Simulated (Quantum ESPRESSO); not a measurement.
# Quantum ESPRESSO run on Ti6PtAu (Pm-3, 8 atoms in the cell): self-consistent single point

Method: LDA (PW92), PseudoDojo standard norm-conserving (LDA) pseudopotentials (plane waves; Quantum ESPRESSO).

Input as run:

```fortran
&control
 calculation = 'scf',
 prefix = 'ti6ptau',
 outdir = './tmp/',
 pseudo_dir = './',
 tprnfor = .true.,
 tstress = .true.,
/
&system
 ibrav = 1,
 celldm(1) = 9.554738745,
 nat = 8,
 ntyp = 3,
 ecutwfc = 85,
 occupations = 'smearing',
 smearing = 'gauss',
 degauss = 0.0099958,
/
&electrons
 conv_thr = 1.0d-10,
/
ATOMIC_SPECIES
Ti    47.8670  Ti.upf
Pt   195.0840  Pt.upf
Au   196.9666  Au.upf
ATOMIC_POSITIONS crystal
Ti    0.000000000    0.500000000    0.753550000
Ti    0.000000000    0.500000000    0.246450000
Ti    0.753550000    0.000000000    0.500000000
Ti    0.246450000    0.000000000    0.500000000
Ti    0.500000000    0.753550000    0.000000000
Ti    0.500000000    0.246450000    0.000000000
Pt    0.000000000    0.000000000    0.000000000
Au    0.500000000    0.500000000    0.500000000
K_POINTS automatic
5 5 5  0 0 0
```

Output, abridged:

```
     G-vector sticks info
     --------------------
     sticks:   dense  smooth     PW     G-vecs:    dense   smooth      PW
     Sum        2469    2469    673                92349    92349   13301

     bravais-lattice index     =            1
     lattice parameter (alat)  =       9.5547  a.u.
     unit-cell volume          =     872.2811 (a.u.)^3
     number of atoms/cell      =            8
     number of atomic types    =            3
     number of electrons       =       109.00
     number of Kohn-Sham states=           66
     kinetic-energy cutoff     =      85.0000  Ry
     charge density cutoff     =     340.0000  Ry
     scf convergence threshold =      1.0E-10
     mixing beta               =       0.7000
     number of iterations used =            8  plain     mixing
     Exchange-correlation= SLA  PW   NOGX NOGC
                           (   1   4   0   0   0   0   0)

     crystal axes: (cart. coord. in units of alat)
               a(1) = (   1.000000   0.000000   0.000000 )
               a(2) = (   0.000000   1.000000   0.000000 )
               a(3) = (   0.000000   0.000000   1.000000 )

     reciprocal axes: (cart. coord. in units 2 pi/alat)
               b(1) = (  1.000000  0.000000  0.000000 )
               b(2) = (  0.000000  1.000000  0.000000 )
               b(3) = (  0.000000  0.000000  1.000000 )

     ./Ti.upf
     Pseudo is Norm-conserving + core correction, Zval = 12.0
     Using radial grid of 1568 points,  6 beta functions with:

     ./Pt.upf
     Pseudo is Norm-conserving + core correction, Zval = 18.0
     Using radial grid of 1340 points,  8 beta functions with:

     ./Au.upf
     Pseudo is Norm-conserving + core correction, Zval = 19.0
     Using radial grid of 1324 points,  7 beta functions with:

     atomic species   valence    mass     pseudopotential
     Ti               12.00    47.86700     Ti( 1.00)
     Pt               18.00   195.08400     Pt( 1.00)
     Au               19.00   196.96660     Au( 1.00)

     24 Sym. Ops., with inversion, found

   Cartesian axes

     site n.     atom                  positions (alat units)
         1        Ti     tau(   1) = (   0.0000000   0.5000000   0.7535500  )
         2        Ti     tau(   2) = (   0.0000000   0.5000000   0.2464500  )
         3        Ti     tau(   3) = (   0.7535500   0.0000000   0.5000000  )
         4        Ti     tau(   4) = (   0.2464500   0.0000000   0.5000000  )
         5        Ti     tau(   5) = (   0.5000000   0.7535500   0.0000000  )
         6        Ti     tau(   6) = (   0.5000000   0.2464500   0.0000000  )
         7        Pt     tau(   7) = (   0.0000000   0.0000000   0.0000000  )
         8        Au     tau(   8) = (   0.5000000   0.5000000   0.5000000  )

     number of k points=    11  Gaussian smearing, width (Ry)=  0.0100
                       cart. coord. in units 2pi/alat
        k(    1) = (   0.0000000   0.0000000   0.0000000), wk =   0.0160000
        k(    2) = (   0.0000000   0.0000000   0.2000000), wk =   0.0960000
        k(    3) = (   0.0000000   0.0000000   0.4000000), wk =   0.0960000
   [... 8 lines left out ...]

     Dense  grid:    92349 G-vectors     FFT dimensions: (  60,  60,  60)

     Initial potential from superposition of free atoms

     starting charge     108.9917, renormalised to     109.0000

     Self-consistent Calculation

     iteration #  1     ecut=    85.00 Ry     beta= 0.70
     Davidson diagonalization with overlap
     ethr =  1.00E-02,  avg # of iterations =  3.0

     total energy              =   -1266.61139338 Ry
     estimated scf accuracy    <       3.29635359 Ry

     iteration #  2     ecut=    85.00 Ry     beta= 0.70
     Davidson diagonalization with overlap
     ethr =  3.02E-03,  avg # of iterations =  4.0

     total energy              =   -1267.70575292 Ry
     estimated scf accuracy    <      12.24939843 Ry

     iteration #  3     ecut=    85.00 Ry     beta= 0.70
     Davidson diagonalization with overlap
     ethr =  3.02E-03,  avg # of iterations =  3.7

     total energy              =   -1268.79188763 Ry
     estimated scf accuracy    <       0.80813753 Ry

   [... 9 blocks of this kind left out ...]

     iteration # 13     ecut=    85.00 Ry     beta= 0.70
     Davidson diagonalization with overlap
     ethr =  9.26E-12,  avg # of iterations = 10.8

     total energy              =   -1268.95825499 Ry
     estimated scf accuracy    <          5.3E-09 Ry

     iteration # 14     ecut=    85.00 Ry     beta= 0.70
     Davidson diagonalization with overlap
     ethr =  4.86E-12,  avg # of iterations =  2.9

     End of self-consistent calculation

          k = 0.0000 0.0000 0.0000 ( 11513 PWs)   bands (ev):

   -90.9165 -83.1071 -42.0849 -42.0849 -42.0849 -40.0519 -39.9906 -39.9906
   -39.8158 -39.8158 -39.8158 -37.1068 -37.1068 -37.1068 -17.0457 -17.0457
   -16.9372 -16.7620 -16.7620 -16.7620 -16.5241 -16.5241 -16.5241 -16.5035
   -16.5035 -16.5035 -16.4420 -16.4420 -16.4420 -15.8161 -15.8161 -15.8161
     8.5114  10.5053  10.5053  10.7944  10.7944  10.7944  11.5329  11.9733
    11.9733  12.4413  12.4413  12.4413  14.2580  14.2580  14.2580  14.8819
    14.8819  14.8819  15.0496  15.0674  15.0674  15.0674  15.3330  15.3330
    15.5344  16.8159  16.8159  17.0907  17.0907  17.0907  18.3218  18.3218
    18.3218  18.9042

          k = 0.0000 0.0000 0.2000 ( 11492 PWs)   bands (ev):

   -90.9165 -83.1071 -42.0854 -42.0849 -42.0848 -40.0427 -39.9950 -39.9780
   -39.8339 -39.8160 -39.8157 -37.1070 -37.1068 -37.1060 -17.0420 -17.0104
   -16.8802 -16.7604 -16.7587 -16.7313 -16.5481 -16.5431 -16.5265 -16.5175
   -16.4805 -16.4779 -16.4496 -16.4487 -16.4436 -15.9342 -15.8164 -15.8163
     8.7860  10.4774  10.5635  10.7021  10.7976  10.8093  11.3193  11.8805
    12.0286  12.2030  12.3831  12.4152  14.2758  14.3908  14.4134  14.4265
    14.8386  14.8571  14.9614  15.1773  15.2910  15.3764  15.5006  15.6629
    15.7546  16.7329  16.9239  17.0394  17.0450  17.1169  18.3506  18.3782
    18.5268  18.7311

   [... 9 blocks of this kind left out ...]

     the Fermi energy is    15.9319 ev

!    total energy              =   -1268.95825499 Ry
     estimated scf accuracy    <          7.9E-11 Ry
     smearing contrib. (-TS)   =      -0.00706622 Ry
     internal energy E=F+TS    =   -1268.95118877 Ry

     The total energy is F=E-TS. E is the sum of the following terms:
     one-electron contribution =    -395.90422720 Ry
     hartree contribution      =     243.59167516 Ry
     xc contribution           =    -201.27546375 Ry
     ewald contribution        =    -915.36317298 Ry

     convergence has been achieved in  14 iterations

     Forces acting on atoms (cartesian axes, Ry/au):

     atom    1 type  1   force =     0.00000000    0.00000000    0.00009452
     atom    2 type  1   force =     0.00000000    0.00000000   -0.00009452
     atom    3 type  1   force =     0.00009452    0.00000000    0.00000000
     atom    4 type  1   force =    -0.00009452    0.00000000    0.00000000
     atom    5 type  1   force =    -0.00000000    0.00009452    0.00000000
     atom    6 type  1   force =     0.00000000   -0.00009452    0.00000000
     atom    7 type  2   force =     0.00000000    0.00000000    0.00000000
     atom    8 type  3   force =     0.00000000    0.00000000    0.00000000

     Total force =     0.000232     Total SCF correction =     0.000009

          total   stress  (Ry/bohr**3)                   (kbar)     P=      -88.28
  -0.00060011   0.00000000   0.00000000          -88.28        0.00        0.00
   0.00000000  -0.00060011   0.00000000            0.00      -88.28        0.00
   0.00000000   0.00000000  -0.00060011            0.00        0.00      -88.28

   JOB DONE.
```

The run converged in 14 iterations.

The starting cell comes from a database of computed structures (which also holds hypothetical and non-ambient phases and stackings), without a prior relaxation at this level. Spin polarisation is off. With a pressure of about -9 GPa the cell is away from its equilibrium volume at this level.

Cost on one core of a shared machine: roughly 2 min.
